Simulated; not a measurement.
# CsPbCl3, response to strain

Base system: CsPbCl$_{3}$ in the cubic perovskite structure (space group Pm-3m, No. 221).

```
CELL_PARAMETERS angstrom
      5.73561     0.00000     0.00000
      0.00000     5.73561     0.00000
      0.00000     0.00000     5.73561
ATOMIC_POSITIONS crystal
  Cs 0.00000 0.00000 0.00000
  Pb 0.50000 0.50000 0.50000
  Cl 0.50000 0.00000 0.50000
  Cl 0.00000 0.50000 0.50000
  Cl 0.50000 0.50000 0.00000
```

Cartesian axes are those of the cell as printed.

Strains are applied to the cell and any free atomic positions relax; under biaxial strain the out-of-plane vector relaxes too.

Calculations: DFT with PBE, PAW potentials and a 420 eV plane-wave cutoff, no SOC.

Candidates:
(a) biaxial strain −2.50 %, plane normal [111], relaxed out of plane
(b) biaxial strain −2.00 %, plane normal [111], relaxed out of plane
(c) biaxial strain −0.50 %, plane normal [111], relaxed out of plane
(d) biaxial strain −1.00 %, plane normal [111], relaxed out of plane

Question: Order them by out-of-plane strain, highest first.

Answer: (a) biaxial strain −2.50 %, plane normal [111], relaxed out of plane (+3.31 %), (b) biaxial strain −2.00 %, plane normal [111], relaxed out of plane (+2.63 %), (d) biaxial strain −1.00 %, plane normal [111], relaxed out of plane (+1.29 %), (c) biaxial strain −0.50 %, plane normal [111], relaxed out of plane (+0.64 %)

No phonon test of stability was made. Many cubic perovskites are stable only at high temperature; tilts and polar distortions were not tested. This is not the structure that CsPbCl3 has at room temperature and ambient pressure.
